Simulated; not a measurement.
Starting structure for S on the 1x1 (100) surface of rock-salt TiC (cut with top plane C + Ti), one in a 1x1 cell, started at the site 'bridge C-Ti (span 2.2 Å)'.

Host crystal: rock-salt TiC, a metal or without a clear band gap (PBE).

```
CELL_PARAMETERS angstrom
      3.06391     0.00000     0.00000
      0.00000     3.06391     0.00000
      0.00000     0.00000    25.50000
ATOMIC_POSITIONS crystal
  C  0.00000 0.00000 0.37102
  Ti 0.50000 0.50000 0.37574
  C  0.50000 0.50000 0.45751
  Ti 0.00000 0.00000 0.45820
  C  0.00000 0.00000 0.54249
  Ti 0.50000 0.50000 0.54180
  C  0.50000 0.50000 0.62898
  Ti 0.00000 0.00000 0.62426
  S  0.25000 0.25000 0.72232
```

Method: PBE (plane waves to 420 eV, PAW).

Slab: 9 atoms, 6.6 Å thick at the start under the adsorbate (thin: gaps and levels are the slab's own); k 10x10x1, smearing 0.1 eV, dipole-corrected; 4 atoms held, the rest relaxed; held to the start's symmetry, so lower structures may exist; no spin, no spin-orbit, no U, no dispersion correction. Held atoms (counted from 1): 1, 2, 3, 4.

**Question.** Which atoms move most when this structure relaxes, how far, and what energy is gained?

**Answer.** the energy falls by 1.74 eV; the adsorbate paired with a surface C atom. At the end it is bonded to C + 4 Ti. In PBE it is, or lies within 0.03 eV of, the lowest of the starts that converged. Moves over a fifth of the largest (Å, atoms counted from 1):

```json
[
 {"atom": "S9", "Δx": "0.50", "Δy": "0.50", "Δz": "-0.79"}
]
```

Path of the relaxation:

```json
[
 {"step": "1", "E − E_final (eV)": "1.744", "largest force component (eV/Å)": "1.363"},
 {"step": "2", "E − E_final (eV)": "1.557", "largest force component (eV/Å)": "0.468"},
 {"step": "3", "E − E_final (eV)": "1.380", "largest force component (eV/Å)": "0.974"},
 {"step": "4", "E − E_final (eV)": "0.884", "largest force component (eV/Å)": "2.026"},
 {"step": "6", "E − E_final (eV)": "0.098", "largest force component (eV/Å)": "1.652"},
 {"step": "7", "E − E_final (eV)": "0.010", "largest force component (eV/Å)": "0.359"},
 {"step": "8", "E − E_final (eV)": "0.001", "largest force component (eV/Å)": "0.097"},
 {"step": "9", "E − E_final (eV)": "0.000", "largest force component (eV/Å)": "0.019"}
]
```
